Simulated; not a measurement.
# Effect of isotropic strain −3.17 % on Rb3P

Start from Rb3P (space group Fm-3m, No. 225; a = 8.2126 Å; a model cell, its experimental status unchecked).

The change: every lattice vector is shortened by 3.17 %, atoms relaxed at fixed cell.

Method: PBEsol, PAW, 420 eV (no spin-orbit coupling). Γ-centred 7×7×7 mesh, Fermi–Dirac width 0.05 eV.

The energy grows by 16 meV/atom and the pressure increases by 1.78 GPa (0.01 GPa → 1.79 GPa). The band gap goes up by 0.37 eV, from 0.59 eV to 0.96 eV and the gap character stays indirect, X → Γ. The smallest direct gap rises by 0.48 eV, from 0.90 eV to 1.38 eV and the mean gap deformation potential ΔEg/Δln V amounts to -3.9 eV. The width of the top valence band goes up by 0.11 eV to 0.48 eV and the electron mass goes from 0.14 mₑ (at Γ) to 0.17 mₑ (at Γ). The hole mass (degenerate bands, along [100], which is perpendicular to the Γ–X line of the X point taken, on [010]; along that line the holes are much heavier) goes from 0.52, 1.2 mₑ (at X) to 0.49, 1.1 mₑ (at X) and the valley order (the lowest conduction-band minima on the path, energy above the VBM, named in the base's zone) becomes Γ 0.96 eV; X along ⟨100⟩ 1.72 eV (base: Γ 0.59 eV; X along ⟨100⟩ 1.73 eV).

Masses are band curvatures over ±0.01 Å⁻¹ around the edge. Whether these cells are dynamically stable was not tested.
